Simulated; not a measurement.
A geometry from early in the relaxation of the (111) surface of germanium, H on a one-bond Ge at depth 0.0 Å, Cl on the other 3 dangling bonds (bottom of the slab: built like the top, H on every dangling bond, free).

```xyz
40
Lattice="8.1459 0.0000 0.0000 -4.0729 7.0545 0.0000 0.0000 0.0000 31.0000" Properties=species:S:1:pos:R:3 pbc="T T T"
Ge     4.0729    -0.0005     9.8707
Ge     2.0360     3.5275     9.8707
Ge     0.0000     0.0000     9.8647
Ge    -2.0360     3.5275     9.8707
Ge    -2.0381     5.8797    10.6208
Ge     0.0000     2.3497    10.6208
Ge     2.0381     5.8797    10.6208
Ge     4.0729     2.3515    10.6213
Ge     2.0357     5.8783    13.0997
Ge     4.0729     2.3515    13.1008
Ge    -2.0357     5.8783    13.0997
Ge     0.0000     2.3524    13.0997
Ge     0.0000     4.7030    13.9279
Ge     2.0365     1.1758    13.9279
Ge     4.0729     4.7030    13.9279
Ge     6.1094     1.1758    13.9279
Ge     4.0729     4.7030    16.4220
Ge     6.1094     1.1758    16.4220
Ge     0.0000     4.7030    16.4220
Ge     2.0365     1.1758    16.4220
Ge     2.0329     3.5293    17.2594
Ge     4.0729    -0.0042    17.2594
Ge    -2.0329     3.5293    17.2594
Ge     0.0000     0.0000    17.2480
Ge    -2.0741     3.5055    19.7491
Ge     0.0000     0.0000    19.7370
Ge     2.0741     3.5055    19.7491
Ge     4.0729     0.0435    19.7491
Ge     4.0729     2.3515    20.5906
Ge     2.0287     5.8743    20.4630
Ge     0.0000     2.3605    20.4630
Ge    -2.0287     5.8743    20.4630
H      4.0729     0.0009     8.3101
H      2.0373     3.5268     8.3101
H      0.0000     0.0000     8.3040
H     -2.0373     3.5268     8.3101
H      4.0729     2.3515    22.1412
Cl     2.0312     5.8758    22.6548
Cl     0.0000     2.3575    22.6548
Cl    -2.0312     5.8758    22.6548
```

Set-up: 40 atoms, 14.6 Å thick at the start with caps and adatoms; mesh 4x4x1; 0.025 eV smearing; dipole correction on; one frame; held to the start's symmetry, so lower structures may exist; no spin (no spin-polarised run to compare, though such a face may carry moments), no spin-orbit, no U.

Q: Which of the free atoms feel forces over three tenths of the largest in PBE run with an electronic-structure code, and what are they? Held atoms (counted from 1): 13, 14, 15, 16, 17, 18, 19, 20.

A: 

```tsv
atom	Fx (eV/Å)	Fy	Fz
Ge25	0.13	0.07	-0.20
Ge27	-0.13	0.07	-0.20
Ge28	0.00	-0.14	-0.20
Ge1	0.00	0.01	-0.23
Ge2	0.01	0.00	-0.23
Ge4	-0.01	0.00	-0.23
Ge29	0.00	0.00	0.22
Ge30	0.00	0.00	0.22
Ge31	0.00	0.00	0.22
Ge32	0.00	0.00	0.22
Ge3	0.00	0.00	-0.21
Ge8	0.00	0.00	0.19
Ge26	0.00	0.00	-0.19
Ge5	0.02	-0.01	0.18
Ge6	0.00	0.02	0.18
Ge7	-0.02	-0.01	0.18
Ge21	0.09	-0.05	-0.04
Ge22	0.00	0.10	-0.04
Ge23	-0.09	-0.05	-0.04
H37	0.00	0.00	-0.08
```
